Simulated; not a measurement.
GaN (wurtzite), cut as [0001] wire, hexagonal, bare {10-10} faces, 1 rings, 0.59 nm across; geometry relaxed with PBE. The relaxation kept the symmetry of its start, so a lower minimum of less symmetry isn't excluded. With PBE the gap on the k-mesh of the run is 1.39 eV. k-points: Γ-centred 1×1×5 mesh; occupations: Fermi-Dirac, 0.020 eV; spin polarisation not allowed. Scalar-relativistic, no spin-orbit coupling.

Task: What gap does HSE06 give on the same geometry and mesh?

Result: 2.57 eV, wider by 1.18 eV.
